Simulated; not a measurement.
```yaml
crystal:
  lattice:
    - [6.72243, 0.00000, 0.00000]
    - [0.00000, 6.39576, 0.00000]
    - [0.00000, 0.00000, 19.19756]
  atoms:
    - { symbol: Ga, position: [0.99751, 0.99419, 0.00276] }
    - { symbol: P, position: [0.99850, 0.36532, 0.99879] }
    - { symbol: Ga, position: [0.66916, 0.49419, 0.00276] }
    - { symbol: P, position: [0.66817, 0.86532, 0.99879] }
    - { symbol: Ga, position: [0.50818, 0.98645, 0.10101] }
    - { symbol: P, position: [0.49314, 0.36114, 0.10101] }
    - { symbol: Ga, position: [0.15848, 0.48645, 0.10101] }
    - { symbol: P, position: [0.17353, 0.86114, 0.10101] }
    - { symbol: Ga, position: [0.99751, 0.99419, 0.19926] }
    - { symbol: P, position: [0.99850, 0.36532, 0.20323] }
    - { symbol: Ga, position: [0.66916, 0.49419, 0.19926] }
    - { symbol: P, position: [0.66817, 0.86532, 0.20323] }
    - { symbol: Zn, position: [0.50304, 0.00063, 0.30086] }
    - { symbol: S, position: [0.50102, 0.37729, 0.30241] }
    - { symbol: Zn, position: [0.16363, 0.50063, 0.30086] }
    - { symbol: S, position: [0.16565, 0.87729, 0.30241] }
    - { symbol: Zn, position: [0.99621, 0.00795, 0.40231] }
    - { symbol: S, position: [0.00067, 0.37966, 0.40290] }
    - { symbol: Zn, position: [0.67046, 0.50795, 0.40231] }
    - { symbol: S, position: [0.66599, 0.87966, 0.40290] }
    - { symbol: Zn, position: [0.49865, 0.00763, 0.50197] }
    - { symbol: S, position: [0.49911, 0.38001, 0.50134] }
    - { symbol: Zn, position: [0.16802, 0.50763, 0.50197] }
    - { symbol: S, position: [0.16755, 0.88001, 0.50134] }
    - { symbol: Zn, position: [0.99929, 0.00729, 0.60101] }
    - { symbol: S, position: [0.99867, 0.37979, 0.60101] }
    - { symbol: Zn, position: [0.66737, 0.50729, 0.60101] }
    - { symbol: S, position: [0.66800, 0.87979, 0.60101] }
    - { symbol: Zn, position: [0.49865, 0.00763, 0.70005] }
    - { symbol: S, position: [0.49911, 0.38001, 0.70068] }
    - { symbol: Zn, position: [0.16802, 0.50763, 0.70005] }
    - { symbol: S, position: [0.16755, 0.88001, 0.70068] }
    - { symbol: Zn, position: [0.99621, 0.00795, 0.79971] }
    - { symbol: S, position: [0.00067, 0.37966, 0.79912] }
    - { symbol: Zn, position: [0.67046, 0.50795, 0.79971] }
    - { symbol: S, position: [0.66599, 0.87966, 0.79912] }
    - { symbol: Zn, position: [0.50304, 0.00063, 0.90116] }
    - { symbol: S, position: [0.50102, 0.37729, 0.89961] }
    - { symbol: Zn, position: [0.16363, 0.50063, 0.90116] }
    - { symbol: S, position: [0.16565, 0.87729, 0.89961] }
```

Calculation: PBE (plane waves to 420 eV, PAW). Spin–orbit coupling is left out; PBE gaps are too small against experiment. Its k-point mesh 4×4×2, Fermi–Dirac width 0.01 eV.

**Question.** This cell holds two materials in layers. Name them, and give its gap.

**Answer.** A (11-20) superlattice of 3 layers of GaP and 7 of ZnS (both in the wurtzite type), in-plane lattice that of GaP; the cell holds Ga6P6Zn14S14 (GaP and ZnS held in this type, which need not be the stable form).
| Quantity | Result |
|---|---|
| strain of bulk ZnS held on this lattice, in plane and along the normal | +0.94 and +1.43 %, then -0.85 % |
| PBE gap of the superlattice over the mesh and listed points off it | 1.58 eV |
